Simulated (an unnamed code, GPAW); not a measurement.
An unnamed-code input for a self-consistent single point of HfC (P1, 2 atoms in the cell) (DFT, PBE, plane waves, default PAW files):

Unnamed-code input:
```yaml
crystal:
  lattice:
    - [0.000000, 2.270797, 2.270797]
    - [2.270797, 0.000000, 2.270797]
    - [2.270797, 2.270797, 0.000000]
  atoms:
    - { symbol: Hf, position: [-0.000406, 0.001991, 0.003465] }
    - { symbol: C, position: [0.500406, 0.498009, 0.496535] }
kpoints:
  mp_grid:
    grid: [10, 10, 10]
hamiltonian:
  xc: pbe
  pseudopotentials:
    kind: paw
scf:
  occupations:
    method: gaussian
    width: 0.0073 Ry
output:
  forces: true
  eigenvalues: true
  stress: true
```

Problem. Give the GPAW input for the same structure, mesh, smearing and functional.

Solution. One input that does it (others would too):

```python
from ase import Atoms
from ase.units import GPa
from gpaw import GPAW

atoms = Atoms(['Hf', 'C'],
              cell=[[0.000000, 2.270797, 2.270797],
                    [2.270797, 0.000000, 2.270797],
                    [2.270797, 2.270797, 0.000000]],
              scaled_positions=[[-0.000406, 0.001991, 0.003465],
                                [0.500406, 0.498009, 0.496535]],
              pbc=True)

calc = GPAW(mode={'name': 'pw', 'ecut': 950},
            xc='PBE',
            kpts={'size': (10, 10, 10), 'gamma': True},
            occupations={'name': 'methfessel-paxton', 'width': 0.1, 'order': 0},
            nbands=-10,
            convergence={'forces': 0.001},
            symmetry={'symmorphic': False, 'tolerance': 0.0005},
            maxiter=150)

atoms.calc = calc

energy = atoms.get_potential_energy()
print('Energy (eV):', round(energy, 6))
forces = atoms.get_forces()
print('Forces (eV/Ang):')
print(forces.round(5))
stress = atoms.get_stress()
print('Stress (GPa, Voigt):', (stress / GPa).round(4))
```

Basis, cutoffs, solver keys and any potentials are the target program's own. This input uses DFT PBE, plane waves, GPAW PAW datasets PBE (gpaw-data 1.0.1). The width in Ry is rounded to four decimals.

The starting cell comes from a database of computed structures (which also holds hypothetical and non-ambient phases and stackings), without a prior relaxation at this level. Its atoms were displaced at random from the sites of space group no. 225. For this run, on top of that: lattice scaled by 0.98.
